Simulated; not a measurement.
Amorphous zirconia (Zr$_{30}$O$_{60}$)

Preparation: random packing, a CHGNet melt and quench, and a DFT relaxation. O atoms were pushed apart under 1.9 Å during the dynamics, to hinder bonds among them. The hot cell started wider than the set density and was brought back towards it in steps. It is the lowest in DFT energy of 4 quenches. It is a model cell: composition and starting density were chosen by hand, and all elements were melted together. No dispersion term was used. It was annealed in between by ab initio MD, 161 steps of 2.0 fs from 1815 K.

Methods: PBE, scalar-relativistic without spin-orbit coupling; r2SCAN, scalar-relativistic without spin-orbit coupling; HSE06, scalar-relativistic without spin-orbit coupling. Geometry, pressure, stress and energy are those of the PBE run. Its sampling: a 2×2×2 Γ-centred mesh; Fermi-Dirac width 0.02 eV; no spin polarisation. Other functionals are single points at the zone centre (r2SCAN at 500 eV; exact exchange cut at the cell's faces), free to take moments where seeds were set. At PBE the levels at the filled edge of the gap are localised (band-tail or defect states).

| Item | Value |
|---|---|
| Number of atoms in the cell | 90 |
| Density (volume relaxed, without dispersion) | 5.43 g/cm³ |
| Volume per atom | 84.7 bohr³ |
| Pressure on a 2×2×2 Γ-centred mesh | -0.03 GPa |
| Largest force and stress component on that mesh (the relaxation ran on the zone centre alone) | 0.07 eV/Å and 0.1 GPa |
| Energy relative to monoclinic ZrO2 (lowest mix at this level among the phases computed, not always the ambient ones) | 162 meV/atom |
| Level gap on a 2×2×2 Γ-centred mesh (PBE) | 3.42 eV |
| Level gap at the zone centre (PBE) | 3.49 eV |
| Level gap at the zone centre (r2SCAN) | 3.93 eV |
| Level gap at the zone centre (HSE06) | 4.98 eV |

Cut-offs for bonds: Zr-Zr 3.41 Å, Zr-O 2.62 Å, O-O 1.58 Å. Two cations that share two anions don't count as bonded, nor two that share one unless they lie closer than Zr-Zr 3.32 Å.

```json
{
 "Mean coordination of Zr by anions": "6.57 (14 with 6, 15 with 7, 1 with 8)",
 "Mean coordination of O": "3.28 (4 with 2, 35 with 3, 21 with 4)",
 "Mean Zr-O bond": "2.175 Å (spread 0.126 Å, 197 counted)",
 "Bond angle at Zr": "mean 101.7°, spread 29.1°"
}
```

Its density started from a set value of 5.26 g/cm³. The quench (nominally 240 K/ps over its main leg) was far faster than any real one, so the model tends to hold more defects than a real film. One small periodic cell is one sample of the glass; other quenches scatter about these values. Volume and shape were free in the relaxation.
